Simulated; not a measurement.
A bare Cu wire along [111], 13 atoms a period, relaxed period 5.924 Å, atoms relaxed at each strain.

```tsv
strain	energy (meV a period)	axial force (nN)
-0.015	+14.8	-0.53
+0.015	+14.8	+0.54
```

Calculation: PBE (plane waves to 420 eV, PAW). Mesh 1×1×10. No spin polarisation. It repeats along c; a and b span vacuum. An idealised model, cut from the bulk lattice. Symmetry and one short period hold its shape; lower forms weren't sought. Buckling under compression is shut out by symmetry and the short period. Energies are free energies at a Fermi–Dirac width of 0.05 eV, from the unstrained cell.

Largest distance between nuclei across the axis 4.9 Å.

Task: Work out the axial stiffness dF/dε in two ways, and what it means for a modulus.

Result: From the forces: (+0.54 − (-0.53))/0.030 = 35.7 nN. From the energies: (E₊ + E₋)/(ε² c) = 0.0296 eV/(0.015² × 5.924 Å) = 22.21 eV/Å = 35.6 nN. The two agree to within 1 %. A modulus needs an area, which is a convention at this size: a disc as wide as the nuclei (4.9 Å) gives 189 GPa, one 2.5 Å wider 83 GPa.
